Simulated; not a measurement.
Take Ru in the hcp (Mg type) structure (space group P6_3/mmc, No. 194; a = 2.691 Å, c = 4.249 Å; relaxed with 0.1 eV smearing) as the base. Axes: x lies along a and z along c of the hexagonal cell.

Method: DFT with PBEsol, PAW potentials and a 420 eV plane-wave cutoff, scalar-relativistic without spin-orbit coupling.

Strains are applied to the cell and any free atomic positions relax.

One change was made to it. Results:

```csv
quantity,base,after
energy relative to the base (free energy F),0 meV/atom,+0.7 meV/atom
"pressure (mean of the normal stresses, compression positive)",0.0 GPa,1.8 GPa
shortest interatomic distance,2.632 Å,2.624 Å
```

Q: Name the change that was made.
A) uniaxial strain ε_zz = −1.00 %
B) uniaxial strain ε_zz = −0.50 %
C) uniaxial strain ε_zz = −1.50 %

A: B, uniaxial strain ε_zz = −0.50 %. For comparison, the energy relative to the base in the other runs: uniaxial strain ε_zz = −1.00 % gives +3.0 meV/atom; uniaxial strain ε_zz = −1.50 % gives +6.9 meV/atom.

Whether these cells are dynamically stable was not tested. All final runs are without spin polarisation.
